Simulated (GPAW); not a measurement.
Variants of one calculation on Te4MoW3Se2S2 (P3m1, 12 atoms in the cell)

Te₄MoW₃(SeS)₂ is modelled in the trigonal space group P3m1 (No. 156), Pearson symbol hP12. Conventional cell: a = b = 3.396 Å, c = 38.884 Å, α = β = 90.00°, γ = 120.00°. Te1 on 1a sees 3 W at 2.719 Å (trigonal pyramidal). Te2 on 1b has 3 Mo at 2.712 Å (trigonal pyramidal). Te3 on 1b is surrounded by 3 Mo at 2.712 Å (trigonal pyramidal). Te4 on 1a sees 3 W at 2.720 Å (trigonal pyramidal). Mo on 1a sees 6 Te at 2.712 Å (trigonal prismatic). W1 on 1a sees 6 Se at 2.567 Å (trigonal prismatic). W2 on 1b is coordinated by 6 S at 2.473 Å (trigonal prismatic). W3 on 1b is coordinated by 6 Te at 2.719 Å (trigonal prismatic). 4 further independent sites are not listed. (Neighbours: up to the widest gap in distance over summed covalent radii, below 1.35, at either atom; cation-cation and far metal-metal contacts left out.)

Base run A: LDA (Perdew-Wang 92), GPAW PAW datasets LDA (gpaw-data 1.0.1) (GPAW), self-consistent single point.

Its settings: mode = pw; ecut = 600 eV; xc = LDA; kpts = 7 7 1; mesh shift (steps) = 0 0 0; occupations.name = methfessel-paxton; occupations.width = 0.2 eV; occupations.order = 0; nbands = -16; convergence.density = 1e-05 e/electron; convergence.energy = 1e-05 eV/electron; symmetry.symmorphic = false; symmetry.tolerance = 0.0005; maxiter = 100.

The starting cell comes from a database of computed structures (which also holds hypothetical and non-ambient phases and stackings), without a prior relaxation at this level. Spin-orbit coupling is off. Spin polarisation is off. The cell holds a stack of four layers with a vacuum gap along c. The base run's pressure of about -5 GPa is thus averaged over layers and vacuum, and comes from layers not relaxed at this level; it doesn't show how far a bulk crystal is from its equilibrium volume.

A dash stands where there is no value to compare (another energy zero or no entropy term, no result, no spin, no clean gap, or a mesh too coarse for one). Total energies depend on the potentials, the functional and any Hubbard or dispersion term, so they are compared only between runs that share all of them.

| run | change | pressure (GPa) | largest force (eV/Å) | ending |
|---|---|---|---|---|
| A | base | -5.00 | 0.838 | converged |
| B | xc: LDA → PBEsol; nbands: -16 → -4; convergence.bands: default → -2; dispersion: default → d3; potentials: GPAW PAW datasets PBEsol (made by gpaw-setup) [PBEsol-D3(0)] | – | – | not converged |
| C | xc: LDA → PBEsol; nbands: -16 → -4; convergence.bands: default → -2; dispersion: default → d3bj_atm; potentials: GPAW PAW datasets PBEsol (made by gpaw-setup) [PBEsol-D3(BJ)+ATM] | – | – | not converged |

Run B against A: The run ended unconverged after 100 iterations. Energy and density had met their thresholds, but the eigenstates had not: convergence.bands = -2 also asks for converged empty bands, all but the top two, where the default asks for occupied ones only. The failure doesn't show that PBEsol or the dispersion term is hard to converge here.

Run C against A: The run ended unconverged after 100 iterations. Its self-consistent cycle is the same as B's, since the dispersion term is added afterwards and doesn't act on the density.
